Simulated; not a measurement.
Levels about the gap of amorphous Ta18O18N18 (54 atoms in a cell of 731 Å³, 8.63 g/cm³; zone centre alone, so wide bands show as single levels with stretches between that a denser mesh fills), at the geometry that PBE relaxed, where it gives 0.0 GPa on a denser mesh. The participation number counts the atoms over which a state spreads; weights are charges in smoothed Voronoi cells. The levels come from a single point, so bond lengths are those of that geometry. Method of the levels: PBE, scalar-relativistic without spin-orbit coupling. Sampling: the zone centre alone; Fermi-Dirac width 0.02 eV; no spin polarisation.

A CHGNet melt-quench gave the starting glass, which DFT then relaxed. O and N atoms were pushed apart under 1.9 Å during the dynamics, to hinder bonds among them. The hot cell started wider than the set density and was brought back towards it in steps. It is the lowest in DFT energy of 2 quenches. It is a model cell: composition and starting density were chosen by hand, and all elements were melted together. No dispersion term was used. A short ab initio anneal came between quench and relaxation. Its density started from a set value of 8.67 and ended at 8.63 g/cm³. Cooling (nominally 290 K/ps over its main leg) ran many orders faster than in experiment, which tends to leave more defects and strain. One small periodic cell is one sample of the glass; other quenches scatter about these values. The volume was free in the relaxation, at fixed shape. Stress components on the final sampling reach 2.0 GPa. On a 2×2×2 Γ-centred mesh force components of up to 0.29 eV/Å stay, since the relaxation ran on the zone centre alone.

```csv
"E - E(highest filled), eV",filling,participation number,largest on,weight N,weight Ta,weight O
-0.47,filled,24.7,"N, 4 neighbours",0.70,0.13,0.16
-0.46,filled,18.9,"N, 3 neighbours",0.71,0.13,0.16
-0.42,filled,20.3,"N, 3 neighbours",0.71,0.12,0.17
-0.31,filled,14.5,"N, 3 neighbours",0.66,0.13,0.21
-0.21,filled,11.0,"N, 3 neighbours",0.65,0.10,0.25
-0.03,filled,9.6,"N, 3 neighbours",0.75,0.13,0.13
0.00,filled,8.5,"N, 3 neighbours",0.70,0.12,0.18
2.05,empty,28.6,"Ta, 6 neighbours",0.26,0.62,0.12
2.19,empty,20.3,"Ta, 6 neighbours",0.20,0.64,0.16
2.29,empty,21.8,"Ta, 6 neighbours",0.19,0.63,0.17
2.38,empty,22.5,"Ta, 6 neighbours",0.18,0.68,0.15
2.52,empty,21.9,"Ta, 6 neighbours",0.22,0.66,0.12
2.54,empty,26.6,"Ta, 6 neighbours",0.17,0.64,0.18
2.63,empty,29.9,"Ta, 6 neighbours",0.19,0.65,0.16
```

Most localised among these is the filled level at +0.00 eV, on a N atom, which has 3 neighbours (Ta 2.02 Å, Ta 2.07 Å, Ta 2.11 Å).
